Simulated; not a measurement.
## Effect of Bi → B on CuBiSeO

Start from CuBiSeO (space group P4/nmm, No. 129; a = 3.8955 Å, c = 8.8952 Å; relaxed with PBEsol from a computed database's cell, its experimental status unchecked).

Now apply this change: every Bi is replaced by B; the structure is relaxed again.

Calculations: unnamed code, PBEsol, PAW, cutoff 420 eV, no spin-orbit coupling. Γ-centred 14×14×5 mesh, Fermi–Dirac width 0.05 eV, for the changed cell.

```
quantity                         base           changed        shift
-------------------  ----------------  ----------------  -----------
density                    9.04 g/cm³        5.84 g/cm³  -3.20 g/cm³
lattice parameter a           3.896 Å           3.240 Å     -0.656 Å
c/a ratio                       2.283             2.830      +0.5463
space group          P4/nmm (No. 129)  P4/nmm (No. 129)            –
band gap                      0.31 eV              zero            –
```

Final structure:

```
CuBSeO
1.0
    3.23997     0.00000     0.00000
    0.00000     3.23997     0.00000
    0.00000     0.00000     9.16838
Cu B Se O
2 2 2 2
Direct
  0.00000   0.00000   0.50000
  0.50000   0.50000   0.50000
  0.00000   0.50000   0.94107
  0.50000   0.00000   0.05893
  0.50000   0.00000   0.69809
  0.00000   0.50000   0.30191
  0.50000   0.50000   0.00000
  0.00000   0.00000   0.00000
```

Cost of the whole job for the changed cell (relaxation, final SCF and bands): very roughly 4 core-minutes.

Spin-orbit coupling, missing from the scalar runs, can matter with Bi. Stability against distortions was not tested. As relaxed here, CuBSeO is a hypothetical phase, not in the database extracts checked. No Hubbard U is applied. The final runs are not spin-polarised. CuBSeO kept its space group but changed shape markedly on relaxing, and may have left the parent's structure type.
